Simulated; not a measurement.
```xyz
32
Lattice="-6.5278 6.5278 6.5278 6.5280 -6.5278 6.5280 6.5278 6.5278 -6.5278" Properties=species:S:1:pos:R:3 pbc="T T T"
Pb     6.5283     3.2639    -3.2643
Pb     6.5266    -0.0861    -0.0012
Pb     6.5287    -3.2639     3.1724
Pb     3.2652     6.6139    -3.2626
Pb    -0.0008     0.0000    -0.0008
Pb     3.2635     3.2639     0.0005
Pb     3.2648     0.0000     3.2648
Pb     6.6196     3.2639     3.2633
Pb     3.2633    -3.2639     6.6196
Pb    -0.0008     6.5278    -0.0008
Pb    -0.0755     3.2639     3.3395
Pb     3.2648     6.5278     3.2648
Pb    -0.0012     0.0861     6.5266
Pb     3.1724     3.2639     6.5287
Pb    -3.2626     6.4417     3.2652
Pb    -3.1883     3.2639     6.4523
Te     3.2610     0.0000     6.5310
Se    -3.2563     3.2639     3.2715
Te     3.2664     6.5325    -0.0024
Se    -0.0076     3.2639     6.5203
Te     3.2622     3.2639     3.2682
Te     0.0031     0.0000     9.7888
Te     0.0018     9.7918    -0.0042
Te     3.2664    -0.0046    -0.0024
Te    -0.0024     6.5232     3.2664
Te     3.2682    -3.2639     3.2622
Te     9.7888     0.0000     0.0031
Te    -0.0042     3.2639     0.0018
Te     3.2617     3.2639    -3.2662
Te    -0.0024     0.0046     3.2664
Te     6.5302     3.2639     0.0023
Te     6.5310     0.0000     3.2610
```

The mixing enthalpy is taken against the end members in the rock salt type, relaxed in the same cell and mesh.

The numbers are results of PBE (plane waves to 420 eV, PAW), not measurements. Spin–orbit coupling is left out; with elements this heavy it can move edges by tenths of an eV. Its k-point mesh 3×3×3, Fermi–Dirac width 0.01 eV.

Question: Give the composition and order of this alloy cell, and its volume, bond lengths, mixing enthalpy and gap.

Answer: A 32-atom cell of Pb(Se,Te) started in the rock salt structure, site fractions Se 0.125, Te 0.875, short-range order -0.05 among the nearest mixed sites (0 is random, a negative value favours unlike neighbours), space group Fmmm at the end, an ordered arrangement that its symmetry holds.
```
Property                                                                                               Result
----------------------------------------------------------  -------------------------------------------------
volume per atom                                                                                      34.77 Å³
Pb–Te bonds (within 1.22 times the sum of covalent radii)        3.277 Å on average, from 3.261 to 3.357 (84)
Pb–Se bonds (within 1.22 times the sum of covalent radii)        3.180 Å on average, from 3.178 to 3.182 (12)
mixing enthalpy per site of the mixed sublattice                                                       13 meV
departure of the mean lattice parameter from Vegard's line  under 0.15 %, inside the noise of the relaxations
PBE gap over the mesh and listed points off it                                                        0.63 eV
```
